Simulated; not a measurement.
Response to strain in TiC

The reference is TiC in the rock salt structure (space group Fm-3m, No. 225; relaxed with 0.1 eV smearing).

```xyz
2
Lattice="0.0000 2.1665 2.1665 2.1665 0.0000 2.1665 2.1665 2.1665 0.0000" Properties=species:S:1:pos:R:3 pbc="T T T"
Ti     0.0000     0.0000     0.0000
C      2.1665     2.1665     2.1665
```

Cartesian axes are those of the cell as printed.

Strains are applied to the cell and any free atomic positions relax.

Calculations: PBE/PAW, spin-orbit coupling left out.

Notes on the quantities. energy relative to the base: free energy F; pressure: mean of the normal stresses, compression positive.

| case | energy relative to the base | pressure |
|---|---|---|
| base | 0 meV/atom | 0.0 GPa |
| tensor shear ε_xy = +0.57 % | +0.7 meV/atom | 0.0 GPa |
| tensor shear ε_xy = +1.43 % | +4.4 meV/atom | 0.1 GPa |
| tensor shear ε_xy = +0.29 % | +0.2 meV/atom | 0.0 GPa |
| tensor shear ε_xy = +0.86 % | +1.6 meV/atom | 0.0 GPa |
| tensor shear ε_xy = +2.00 % | +8.6 meV/atom | 0.1 GPa |
| tensor shear ε_xy = +1.71 % | +6.3 meV/atom | 0.1 GPa |
| tensor shear ε_xy = +1.14 % | +2.8 meV/atom | 0.0 GPa |

No phonon test of stability was made. All final runs are without spin polarisation.
